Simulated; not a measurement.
A structure of PtSe2 (1T monolayer start, 27-atom cell) (held in this type by symmetry, stable or not) off equilibrium:

```
CELL_PARAMETERS angstrom
     11.25000     0.00000     0.00000
     -5.62500     9.74279     0.00000
      0.00000     0.00000    20.00000
ATOMIC_POSITIONS crystal
  Pt 0.00000 0.00000 0.50000
  Pt 0.00000 0.33333 0.50000
  Pt 0.00000 0.66667 0.50000
  Pt 0.33333 0.00000 0.50000
  Pt 0.33333 0.33333 0.50000
  Pt 0.33333 0.66667 0.50000
  Pt 0.66667 0.00000 0.50000
  Pt 0.66667 0.33333 0.50000
  Pt 0.66667 0.66667 0.50000
  Se 0.11111 0.22222 0.57900
  Se 0.11111 0.55556 0.57900
  Se 0.11111 0.88889 0.57900
  Se 0.44444 0.22222 0.57900
  Se 0.44444 0.55556 0.57900
  Se 0.44444 0.88889 0.57900
  Se 0.77778 0.22222 0.57900
  Se 0.77778 0.55556 0.57900
  Se 0.77778 0.88889 0.57900
  Se 0.22222 0.11111 0.42100
  Se 0.22222 0.44444 0.42100
  Se 0.22222 0.77778 0.42100
  Se 0.55556 0.11111 0.42100
  Se 0.55556 0.44444 0.42100
  Se 0.55556 0.77778 0.42100
  Se 0.88889 0.11111 0.42100
  Se 0.88889 0.44444 0.42100
  Se 0.88889 0.77778 0.42100
```

All values below come from PBE (plane waves to 420 eV, PAW). Spin–orbit coupling is left out. Its k-point mesh 3×3×1, Fermi–Dirac width 0.01 eV.

What forces act on the atoms (eV/Å, in the order given)?


```csv
atom,Fx,Fy,Fz
Pt1,0.000,0.000,0.000
Pt2,0.000,0.000,0.000
Pt3,0.000,0.000,0.000
Pt4,0.000,0.000,0.000
Pt5,0.000,0.000,0.000
Pt6,0.000,0.000,0.000
Pt7,0.000,0.000,0.000
Pt8,0.000,0.000,0.000
Pt9,0.000,0.000,0.000
Se10,0.000,0.000,-2.324
Se11,0.000,0.000,-2.324
Se12,0.000,0.000,-2.324
Se13,0.000,0.000,-2.324
Se14,0.000,0.000,-2.324
Se15,0.000,0.000,-2.324
Se16,0.000,0.000,-2.324
Se17,0.000,0.000,-2.324
Se18,0.000,0.000,-2.324
Se19,0.000,0.000,2.324
Se20,0.000,0.000,2.324
Se21,0.000,0.000,2.324
Se22,0.000,0.000,2.324
Se23,0.000,0.000,2.324
Se24,0.000,0.000,2.324
Se25,0.000,0.000,2.324
Se26,0.000,0.000,2.324
Se27,0.000,0.000,2.324
```
